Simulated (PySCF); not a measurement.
PySCF 2.14.0, TPSSH/def2-svp, df: Sn(Cl)2(Br)(Me) ([CH3][Sn]([Cl])([Cl])[Br]), 8 atoms. The geometry is a generated start, not checked to be a minimum at this level.

| Property | Value |
|---|---|
| task | energy |
| method | tpssh |
| basis | def2-svp |
| two-electron scheme | density fitting |
| mol.max_memory | 3000 MB |
| mf.max_cycle | 100 |
| mf.conv_tol | 1e-09 (default) |
| mf.grids.level | 3 (default) |
| effective core potentials | those of the basis set, past Kr |
| basis functions | 123 |
| grid points | 123688 |

```xyz
8

C     -1.3108    -0.1716     0.1210
Sn     0.8801     0.1227    -0.1308
Cl     1.8467    -1.4296    -1.5758
Cl     1.4200     2.2333    -0.9592
Br     2.0546    -0.1121     2.0803
H     -1.4598    -1.0879     0.6793
H     -1.6965     0.6860     0.6579
H     -1.7343    -0.2410    -0.8727
```

With the defaults (mf.DIIS = CDIIS, mf.diis = true, mf.init_guess = minao, mf.damp = 0, mf.diis_start_cycle = 1, mf.diis_space = 8, newton = off, mf.level_shift = 0) it converges in 14 Fock builds. One run each on 2 threads, 1 BLAS thread, with these changes:
- mf.init_guess = 1e
- mf.init_guess = mod_huckel
- mf.diis = false, mf.damp = 0.7, mf.diis_start_cycle = 999
- mf.level_shift = 0.3 Hartree
- mf.diis = false
- mf.DIIS = EDIIS
- newton = Hessian by the SCF's own integrals
- mf.diis_space = 12
- mf.init_guess = atom

### Question
Which of these changes keep the SCF from converging, or lead it to another solution?

### Answer
No convergence: mf.DIIS = EDIIS; mf.diis = false (the run ends without SCF convergence in 100 cycles). The rest reach the solution of the defaults.

```csv
setting,Fock builds,end
mf.init_guess = atom,12,same solution
mf.init_guess = mod_huckel,13,same solution
the defaults,14,same solution
mf.diis_space = 12,14,same solution
mf.level_shift = 0.3 Hartree,18,same solution
mf.init_guess = 1e,22,same solution
"mf.diis = false, mf.damp = 0.7, mf.diis_start_cycle = 999",27,same solution
newton = Hessian by the SCF's own integrals,48,same solution
mf.DIIS = EDIIS,101,no convergence
mf.diis = false,101,no convergence
```

Under newton the count holds the products with the orbital Hessian.
